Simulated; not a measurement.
Base system: NaCl in the rock salt structure (space group Fm-3m, No. 225; a = 5.6955 Å). Axes: x, y, z lie along the cube axes.

Computed with PBE (plane waves to 420 eV, PAW, scalar-relativistic without spin-orbit coupling).

Base values:

- Valence-band top at Γ: 0.00, 0.00, 0.00 eV

The change: tensor shear ε_xy = −2.47 % (engineering shear γ = -0.0494), atoms relaxed at fixed cell.

Q: Estimate the effect on the energy relative to the base, stress and valence-band top at Γ.

A: The energy grows by 2.2 meV/atom; the stress (xx, yy, zz, yz, xz, xy; compression positive) amounts to (0.03, 0.03, -0.02, 0.00, 0.00, 0.61) GPa; the valence-band top at Γ (three highest levels, from the VBM) becomes 0.00, -0.10, -0.18 eV (base: 0.00, 0.00, 0.00 eV).

The levels and masses belong to the bands next to the band gap. The cells carry an imposed strain or load. Stability against distortions was not tested.

The program is an electronic-structure code.
